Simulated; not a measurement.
Take TiS$_{2}$ in the CdI2 type structure (space group P-3m1, No. 164; a = 3.410 Å, c = 5.742 Å; layered, stacked along the Cartesian z axis) as the base.

Levels (PAW, earlier PAW set): r2SCAN+rVV10 (500 eV, no spin-orbit coupling); HSE06+SOC (420 eV, noncollinear with spin-orbit coupling).

Its gap is 0.13 eV with r2SCAN+rVV10 and 0.56 eV with HSE06+SOC.

Perturbation: every Ti is replaced by Zr; the structure is relaxed again.

With r2SCAN+rVV10 the gap becomes 1.16 eV.

**Question.** If the HSE06+SOC correction stayed the same, what would the HSE06+SOC gap be, and what does the HSE06+SOC run give?

**Answer.** A rigid correction of +0.43 eV gives 1.59 eV. The HSE06+SOC run gives 1.66 eV, so the correction itself changes by +0.07 eV.

Single points use the geometry relaxed with r2SCAN+rVV10. The hybrid gap comes from the SCF mesh plus the semilocal run's edge points and a few special points and is an upper bound. The spin-orbit shifts are approximate. Whether these cells are dynamically stable was not tested. The runs without spin-orbit coupling are not spin-polarised. A zero or small gap of TiS2 can be the functional's error rather than a property of the material.
